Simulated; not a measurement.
Unnamed-code run on Na2Te (Imm2, 3 atoms in the cell): self-consistent single point.

Computed with LDA (PW92), default PAW files made with PBE (plane waves; the unnamed code).

The change in words: 1 x 1 x 1 supercell, one Na atom moved by 0.02 angstrom along z. Reference geometry:
```yaml
crystal:
  lattice:
    - [0.00000, 3.64388, 3.64388]
    - [3.64388, 0.00000, 3.64388]
    - [3.64388, 3.64388, 0.00000]
  atoms:
    - { symbol: Na, position: [0.25000, 0.25000, 0.25000] }
    - { symbol: Na, position: [0.75000, 0.75000, 0.75000] }
    - { symbol: Te, position: [0.00000, 0.00000, 0.00000] }
```

Reference input (self-consistent single point, DFT, LDA (PW92), plane waves, default PAW files made with PBE): basis.ecutwfc = 420 eV; kpoints.mp_grid.grid = 6 6 6; hamiltonian.xc = lda; hamiltonian.pseudopotentials = {kind: paw} (the program's default PAW files); scf.occupations.method = fermi_dirac; scf.occupations.width = 0.02 eV. This run's input differs from it in these lines:

```diff
@@ -7,3 +7,3 @@
   atoms:
-    - { symbol: Na, position_ang: [1.82193950, 1.82193950, 1.82193950] }
+    - { symbol: Na, position_ang: [1.82193950, 1.82193950, 1.84193711] }
     - { symbol: Na, position_ang: [5.46581850, 5.46581850, 5.46581850] }
```

Output (repeated stretches shortened):

```
SCF iter   1: F=—  HF=-9763.175418 eV  |F-HF|=—  |Δ(HF+E_count)|=         —  Δρ=5.59e-3  dr2=1.43e-2  ethr=1.77e-3  ⟨swp⟩=6.2  Hψ=4584  notcnv=0
all-band conjugate gradients solve this SCF's bands
preconditioner: auto → none
SCF iter   2: F=—  HF=-9763.165391 eV  |F-HF|=—  |Δ(HF+E_count)|=   1.00e-2  Δρ=1.59e-3  dr2=1.21e-3  ethr=4.20e-5  ⟨swp⟩=2.0  Hψ=2300  notcnv=0
SCF iter   3: F=—  HF=-9763.165166 eV  |F-HF|=—  |Δ(HF+E_count)|=   2.25e-4  Δρ=4.43e-4  dr2=1.12e-4  ethr=3.56e-6  ⟨swp⟩=2.0  Hψ=1565  notcnv=0
SCF iter   4: F=—  HF=-9763.165158 eV  |F-HF|=—  |Δ(HF+E_count)|=   7.69e-6  Δρ=3.99e-5  dr2=2.94e-6  ethr=3.30e-7  ⟨swp⟩=1.0  Hψ=968  notcnv=0
SCF iter   5: F=—  HF=-9763.165156 eV  |F-HF|=—  |Δ(HF+E_count)|=   1.88e-6  Δρ=8.17e-6  dr2=8.30e-8  ethr=8.65e-9  ⟨swp⟩=2.0  Hψ=1656  notcnv=0
SCF iter   6: F=-9763.165156 eV  HF=-9763.165156 eV  |F-HF|=8.59e-10  |Δ(HF+E_count)|=   2.42e-8  Δρ=2.21e-6  dr2=2.46e-9  ethr=2.44e-10  ⟨swp⟩=2.7  Hψ=3395  notcnv=0
SCF 1 converged in 6 iterations: F = -9763.165156 eV  dr2 = 2.46e-9
Free energy (F): -9763.165156 eV
Internal energy: -9763.165156 eV  (E = F + TS)
E sigma→0 (E₀):  -9763.165156 eV
Fermi energy:    3.505806 eV
--- Forces (eV/Å), atoms counted from 1 ---
  atom   1  Na    -0.00000000     0.00000000    -0.02790982
  atom   2  Na     0.00000000     0.00000000     0.00841408
  atom   3  Te     0.00000000    -0.00000000     0.01949599
--- Stress (GPa, compression-positive) ---
       -1.430843      -0.032515       0.000000
       -0.032515      -1.430843       0.000000
        0.000000       0.000000      -1.430664
  P = ⅓ Tr σ = -1.4308 GPa (-14.308 kbar)
  The stress holds the Pulay correction. Without it, at fixed plane waves, as pw.x and ABINIT print it: P = -1.4422 GPa
```

The run converged in 6 iterations. Against the reference run the free energy stays essentially unchanged (within 1 meV/atom), the pressure stays at -1.43 GPa, the largest force goes from 0.000 to 0.028 eV/Å and the gap on the mesh hardly changes (1.862 to 1.855 eV).

The starting cell comes from a database of computed structures (which also holds hypothetical and non-ambient phases and stackings), without a prior relaxation at this level. Its lattice was rescaled by up to half a per cent. For this run, on top of that: 1 x 1 x 1 supercell, one Na atom moved by 0.02 angstrom along z. Spin-orbit coupling is off. The unnamed code's pressure includes its estimate of the finite-basis (Pulay) stress.

Keys are those of the unnamed code.
